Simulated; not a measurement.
# Si, alloy series

The reference is Si in the diamond structure (space group Fd-3m, No. 227; a = 5.4699 Å).

The other end (x = 1) is Sn in the diamond structure (space group Fd-3m, No. 227): 36.87 Å³/atom, gap zero.

Sn replaces a fraction x of Si; each row is one arrangement (x, atoms in the cell, starting space group or random), fully relaxed.

Computed with PBE/PAW, without spin-orbit coupling, earlier PAW set.

Notes on the quantities. mixing energy: to 0.01 eV only: unlike meshes or grids; deviation of the volume from the linear: Vegard-type) interpolation.

```json
[
 {"variant": "base", "mixing energy": "–", "deviation of the volume from the linear": "–", "density": "2.28 g/cm³"},
 {"variant": "x(Sn) = 0.5, 8 atoms, R3m (arrangement B)", "mixing energy": "+0.18 eV/atom", "deviation of the volume from the linear": "-2.6 %", "density": "4.36 g/cm³"},
 {"variant": "x(Sn) = 0.5, 8 atoms, R3m (arrangement A)", "mixing energy": "+0.18 eV/atom", "deviation of the volume from the linear": "-2.5 %", "density": "4.36 g/cm³"},
 {"variant": "x(Sn) = 0.625, 8 atoms, Amm2", "mixing energy": "+0.15 eV/atom", "deviation of the volume from the linear": "-2.6 %", "density": "4.70 g/cm³"},
 {"variant": "x(Sn) = 0.75, 8 atoms, C2/m", "mixing energy": "…", "deviation of the volume from the linear": "…", "density": "4.98 g/cm³"}
]
```

Complete the table.


- x(Sn) = 0.75, 8 atoms, C2/m, mixing energy: +0.13 eV/atom
- x(Sn) = 0.75, 8 atoms, C2/m, deviation of the volume from the linear: -2.3 %

These are small ordered cells, not random alloys; other orderings at the same x differ. No phonon test of stability was made. All final runs are without spin polarisation. A zero or small gap of Sn5Si3 can be the functional's error rather than a property of the material.
